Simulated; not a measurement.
For AuI (P4₂/ncm, No. 138), PBE-D3(BJ) (plane waves, PAW) gives:

- equilibrium lattice constant a: 4.267 Å
- c axis length: 13.801 Å

**Question.** What does r²SCAN (PAW) give for the same quantities?

**Answer.** 
- lattice constant a: 4.382 Å (goes up by 2.7 %)
- lattice parameter c: 14.408 Å (grows by 4.4 %)

Changes are worked out from the printed values.

Unless a cell is named, each level is at its own relaxed cell (PBE-D3(BJ) 31.41, r²SCAN 34.58 Å³/atom).

Levels without +SOC leave out spin–orbit coupling, which shifts energies and cells of such heavy elements.

The program's density-functional and Hartree–Fock values are scalar-relativistic unless marked +SOC, with PAW data made under PBE.
